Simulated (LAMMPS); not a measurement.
LAMMPS 22 Jul 2025, classical MD, EAM (Finnis-Sinclair form) (Fe_mm.eam.fs): Fe, 128000 atoms.

```text
units metal
atom_style atomic
read_data unit.data
replicate 40 40 40
pair_style eam/fs
pair_coeff * * Fe_mm.eam.fs Fe
velocity all create 1600 4928 dist gaussian loop geom
fix 1 all nve
fix 2 all langevin 800 800 0.08 9876 zero yes
timestep 0.002
thermo 100
run 300
reset_timestep 0
write_restart start.rst
```

```text
read_restart start.rst
pair_style eam/fs
pair_coeff * * Fe_mm.eam.fs Fe
neighbor 2.0 bin
neigh_modify every 1 delay 0 check yes
fix 1 all nve
timestep 0.001
thermo_style custom step temp pe etotal press
thermo_modify format float %.10g
thermo 10
group probe id 1:48
dump probe probe custom 1000000 forces.txt id fx fy fz
dump_modify probe sort id format float %.8g
run 800
```

box: 114.6 × 114.6 × 114.6 Å.

start: generated bcc lattice, warmed in an untimed run.

Compared values: energy and forces of the first step, drift over the run.

It runs on a single node (Arm Neoverse V2, 96 cores on 1 socket, no SMT, 1 L3 cache group).

Times are wall-clock medians of two to five runs, from launch to exit, with nothing else on the machine. Processes are pinned to neighbouring cores unless said otherwise. The build: PyPI wheel: MPICH, OPENMP and OPT packages; another build can shift the numbers. Scratch files lie in a memory file system. A preparatory run goes ahead and isn't timed.

Started as
```bash
# ahead of the timed run: OMP_NUM_THREADS=1 mpirun -np 48 lmp -in in.warm -log none -nocite
OMP_NUM_THREADS=1 mpirun -np 48 lmp -in in.lmp -log log.lammps -nocite
```
(48 ranks, steps = 800, timestep = 1 fs) it takes 3.3 s and 9 neighbour list builds.

**Question.** Predict the time once the run is changed to steps = 266, timestep = 3 fs.

**Answer.** About 1.3 s (3 runs within 1 %): 2.6× as fast. The largest move is in pair forces (Pair): 2.8 s to 0.95 s. The steps go from 800 to 266. Both runs cover about 0.8 ps. The energy and forces of the first step are the same, and the total energy drifts by −0.001 meV/atom over the run instead of −0.0002 meV/atom.
